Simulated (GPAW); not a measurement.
## GPAW on MnS (Fm-3m, 4 atoms in the cell)

A self-consistent loop that failed, and attempts to fix it. Method: DFT LDA (Perdew-Wang 92), plane waves, GPAW PAW datasets LDA (gpaw-data 1.0.1).

Input:

```python
from ase import Atoms
from ase.units import GPa
from gpaw import GPAW

atoms = Atoms(['Mn', 'Mn', 'S', 'S'],
              cell=[[5.350500, 2.675250, 2.675250],
                    [2.675250, 5.350500, 2.675250],
                    [2.675250, 2.675250, 5.350500]],
              scaled_positions=[[0.000000, 0.000000, 0.000000],
                                [0.500000, 0.500000, 0.500000],
                                [0.250000, 0.250000, 0.250000],
                                [0.750000, 0.750000, 0.750000]],
              pbc=True)

atoms.set_initial_magnetic_moments([5.0, -5.0, 0.0, 0.0])

calc = GPAW(spinpol=True,
            mode={'name': 'pw', 'ecut': 850},
            xc='LDA',
            kpts={'size': (4, 4, 4), 'gamma': True},
            occupations={'name': 'fermi-dirac', 'width': 0.01},
            nbands=-4,
            convergence={'density': 1e-05, 'bands': -2},
            symmetry={'symmorphic': False, 'tolerance': 0.0005},
            maxiter=120)

atoms.calc = calc

energy = atoms.get_potential_energy()
print('Energy (eV):', round(energy, 6))
forces = atoms.get_forces()
print('Forces (eV/Ang):')
print(forces.round(5))
stress = atoms.get_stress()
print('Stress (GPa, Voigt):', (stress / GPa).round(4))
```

Log, with long lists cut:

```
     iter     time        total  log10-change:  magmom
                         energy   eigst   dens
iter:   1 --:--:--   -31.344106   +0.43           -0.0000
iter:   2 --:--:--   -31.449763   -0.30  -1.33    -0.0000
iter:   3 --:--:--   -31.265750   -0.79  -1.37    +0.0000
iter:   4 --:--:--   -31.353128   -1.14  -1.61    +0.0000
iter:   5 --:--:--   -31.289881   -1.44  -1.94    +0.0000
iter:   6 --:--:--   -31.345416   -1.75  -2.23    +0.0000
iter:   7 --:--:--   -31.278958   -1.97  -2.22    +0.0000
iter:   8 --:--:--   -31.288379   -3.07  -2.62    +0.0000
iter:   9 --:--:--   -31.281963c  -2.95  -2.62    +0.0000
iter:  10 --:--:--   -31.282221c  -3.56  -2.88    +0.0000
iter:  11 --:--:--   -31.280583c  -2.99  -3.03    -0.0000
   [... lines left out ...]
iter: 119 --:--:--   -31.280744c  -5.79  -12.13c   +0.0000
iter: 120 --:--:--   -31.280744c  -5.87  -12.19c   +0.0000

Did not converge!

Here are some tips:

1) Make sure the geometry and spin-state is physically sound.
2) Use less aggressive density mixing.
3) Solve the eigenvalue problem more accurately at each scf-step.
4) Use a smoother distribution function for the occupation numbers.
5) Try adding more empty states.
6) Use enough k-points.
7) Don't let your structure optimization algorithm take too large steps.
8) Solve the Poisson equation more accurately.
9) Better initial guess for the wave functions.

See details here:

    https://gpaw.readthedocs.io/documentation/convergence.html
Traceback (most recent call last):
   [... frames left out ...]
gpaw.KohnShamConvergenceError: Did not converge!  See text output for help.
```

Which changes of the SCF settings fix it?

This is not unique; one that fits is Convergence came with: eigensolver: default → cg; eigensolver: default → {name: rmm-diis, niter: 5}; eigensolver: default → {name: davidson, niter: 3}.

| change | ending | iterations | energy (eV/atom) | net moment (μB/atom) |
|---|---|---|---|---|
| eigensolver: default → cg | converged | 38 | -7.8202 | 0.00 |
| eigensolver: default → {name: rmm-diis, niter: 5} | converged | 47 | -7.8202 | 0.00 |
| eigensolver: default → {name: davidson, niter: 3} | converged | 31 | -7.8202 | 0.00 |
| mixer.method: default → sum2 | not converged | 120 | – | – |
| occupations.width: 0.01 eV → 0.2 eV | not converged | 120 | – | – |

The starting cell has typed, rounded lattice constants, without a prior relaxation at this level. Its lattice was rescaled by a random factor within 2.5 % of one.
